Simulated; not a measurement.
Take BP in the zinc blende structure (space group F-43m, No. 216) as the base.

```
CELL_PARAMETERS angstrom
      0.00000     2.26820     2.26820
      2.26820     0.00000     2.26820
      2.26820     2.26820     0.00000
ATOMIC_POSITIONS crystal
  P  0.75000 0.75000 0.75000
  B  0.00000 0.00000 0.00000
```

Cartesian axes are those of the cell as printed.

Computed with r2SCAN (plane waves to 500 eV, PAW, spin-orbit coupling left out), earlier PAW set.

Before the change:

```
Property                                     Value
-----------------------------  -------------------
Valence-band top at Γ          0.00, 0.00, 0.00 eV
Shortest interatomic distance              1.964 Å
```

Perturbation: tensile biaxial strain of 2.36 % in the plane normal to [001], as in epitaxy on a mismatched substrate; the out-of-plane cell vector and the atoms relax.

**Question.** Predict the new out-of-plane strain, valence-band top at Γ, shortest interatomic distance and hole mass.

**Answer.** The out-of-plane strain amounts to -0.96 %; the valence-band top at Γ (three highest levels, from the VBM) becomes 0.00, -0.32, -0.32 eV (base: 0.00, 0.00, 0.00 eV); the shortest interatomic distance rises by 0.025 Å, from 1.964 Å to 1.989 Å; the hole mass amounts to 0.31 mₑ out of plane, 0.22 mₑ in plane (at Γ).

The levels and masses belong to the bands next to the band gap. Masses are band curvatures over ±0.01 Å⁻¹ around the edge. Stability against distortions was not tested.

The program is a code for electronic structure.
